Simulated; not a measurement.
The reference is Ca in the fcc (Cu type) structure (space group Fm-3m, No. 225; a = 5.5265 Å; relaxed with 0.1 eV smearing). Axes: x, y, z lie along the cube axes.

All numbers come from DFT with PBE, PAW potentials and a 420 eV plane-wave cutoff, scalar-relativistic without spin-orbit coupling.

Base values:

```
Item                Value
---------------  --------
Volume per atom  42.20 Å³
```

It is then changed as follows: biaxial strain −0.42 %, plane normal [111], relaxed out of plane (Cartesian); in-plane vectors clamped, the third vector and the atoms free.

Problem. What happens to the in-plane stress and volume per atom?

Solution. The mean in-plane stress (compression positive) amounts to +0.2 GPa; the volume per atom drops by 0.27 Å³ (42.20 Å³ → 41.93 Å³).

Whether these cells are dynamically stable was not tested.
